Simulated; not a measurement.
A structure of (Ti,Hf)Si2 alloy cell HfTiSi4 (ZrSi2 (C49) type start) off equilibrium:

```
CELL_PARAMETERS angstrom
     -0.00730     0.00302     7.24567
      1.80655    -7.09504     3.61808
      7.23848    -0.00303    -3.63009
ATOMIC_POSITIONS crystal
  Ti 0.01180 0.79614 0.05576
  Hf 0.49719 0.78784 0.04764
  Hf 0.26222 0.78846 0.55789
  Ti 0.74754 0.79564 0.54741
  Ti 0.75246 0.20436 0.45258
  Hf 0.23778 0.21154 0.44211
  Hf 0.00281 0.21216 0.95236
  Ti 0.48820 0.20386 0.94424
  Si 0.45110 0.10299 0.23029
  Si 0.91808 0.10577 0.21613
  Si 0.67271 0.12508 0.72063
  Si 0.18506 0.10316 0.72272
  Si 0.31494 0.89684 0.27728
  Si 0.82729 0.87492 0.27937
  Si 0.58192 0.89423 0.78387
  Si 0.04890 0.89701 0.76971
  Si 0.80808 0.50202 0.37926
  Si 0.31919 0.49897 0.36983
  Si 0.05834 0.51537 0.87232
  Si 0.56129 0.48564 0.87818
  Si 0.93871 0.51436 0.12182
  Si 0.44166 0.48463 0.12768
  Si 0.18081 0.50102 0.63017
  Si 0.69192 0.49798 0.62074
```

Computed with PBE (plane waves to 420 eV, PAW). Spin–orbit coupling is left out; the runs are not spin-polarised. Its k-point mesh 6×5×5, Fermi–Dirac width 0.05 eV.

**Question.** What forces act on the atoms (eV/Å, in the order given), and what is the pressure?

**Answer.** 
| atom | Fx | Fy | Fz |
|---|---|---|---|
| Ti1 | -0.207 | 0.361 | -0.131 |
| Hf2 | 0.191 | -0.120 | 0.223 |
| Hf3 | -0.182 | -0.017 | -0.134 |
| Ti4 | 0.162 | 0.376 | 0.109 |
| Ti5 | -0.162 | -0.376 | -0.109 |
| Hf6 | 0.182 | 0.017 | 0.134 |
| Hf7 | -0.191 | 0.120 | -0.223 |
| Ti8 | 0.207 | -0.361 | 0.131 |
| Si9 | -0.174 | -0.383 | -0.174 |
| Si10 | 0.263 | -0.352 | 0.191 |
| Si11 | -0.075 | -0.183 | -0.004 |
| Si12 | 0.055 | -0.390 | 0.000 |
| Si13 | -0.055 | 0.390 | 0.000 |
| Si14 | 0.075 | 0.183 | 0.004 |
| Si15 | -0.263 | 0.352 | -0.191 |
| Si16 | 0.174 | 0.383 | 0.174 |
| Si17 | -0.297 | 0.106 | 0.156 |
| Si18 | 0.299 | -0.034 | -0.285 |
| Si19 | -0.004 | 0.339 | -0.247 |
| Si20 | 0.027 | -0.400 | 0.314 |
| Si21 | -0.027 | 0.400 | -0.314 |
| Si22 | 0.004 | -0.339 | 0.247 |
| Si23 | -0.299 | 0.034 | 0.285 |
| Si24 | 0.297 | -0.106 | -0.156 |

Pressure: -0.20 GPa.
